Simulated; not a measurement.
Given:

```xyz
2
Lattice="0.0212 1.7696 1.7696 1.7696 0.0212 1.7696 1.7696 1.7696 0.0212" Properties=species:S:1:pos:R:3 pbc="T T T"
C      0.0007     0.0007     0.0007
C      0.8894     0.8894     0.8894
```

The numbers are results of r2SCAN, rigid bands (plane waves, PAW, scalar-relativistic), not measurements. Condition of this run: biaxial stress in (111) of 22 GPa (compression positive) (the target of the relaxation). Geometry: cell and atoms relaxed with PBEsol, then loaded as said.

Q: Predict the electron conductivity mass (n e² τ/σ, with σ inverted as a tensor) at 300 K: the diagonal element on the cubic axes x, y, z.

A: 0.39 mₑ, the same for x, y and z. The tensor isn't isotropic, though: electrons are somewhat lighter along [111] than in the (111) plane.

Q: Predict the hole conductivity mass at 300 K, as the same diagonal element.

A: 0.51 mₑ, the same for x, y and z. Here the anisotropy is strong: holes are much lighter in the (111) plane than along [111].

Q: And the band gap?

A: 4.40 eV at this level; semilocal functionals usually fall short of the measured gap.

Rigid bands, one relaxation time for all states, no polarons. Spin-orbit coupling is left out. Geometry: cell and atoms relaxed with PBEsol.
